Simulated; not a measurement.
TlBr under load (space group R-3m), the program with r2SCAN+D4 with spin-orbit coupling, rigid bands. Condition of this run: uniaxial stress along [111] of 1 GPa (compression positive) (the target of the relaxation). Band gap 1.58 eV, N_c = 4.58e18 cm⁻³ and N_v = 2.27e19 cm⁻³ at 300 K, conductivity masses of 0.326 mₑ (electrons) and 0.448 mₑ (holes). Take k_BT = 0.02585 eV.

### Question
A film of it is 3 nm thick. Estimate the confinement energies in an infinite well.

### Answer
ħ²π²/(2m t²) = 0.376 eV·nm²/(m/mₑ × t²) gives 128 meV for electrons and 93.3 meV for holes, so the gap would widen to about 1.80 eV. Finite barriers and nonparabolic bands lower this, and with several valleys or bands the heaviest mass along the normal sets the lowest level, not this average.

### Question
What built-in voltage has an abrupt junction with N_A = 1e17 and N_D = 1e17 cm⁻³, all dopants ionised?

### Answer
V_bi = E_g/e − (k_BT/e) ln(N_c N_v/(N_A N_D)) = 1.58 − 0.02585 × 9.25 = 1.34 V, for the computed gap.

### Question
What thermal injection velocity √(2k_BT/πm) limits a ballistic channel?

### Answer
9.42e6 cm/s for electrons and 8.04e6 cm/s for holes, a ratio of √(m_h/m_e) = 1.17, for dilute carriers.

Rigid bands with the computed gap; masses take one relaxation time for all states. Geometry: cell and atoms relaxed with r2SCAN+D4.
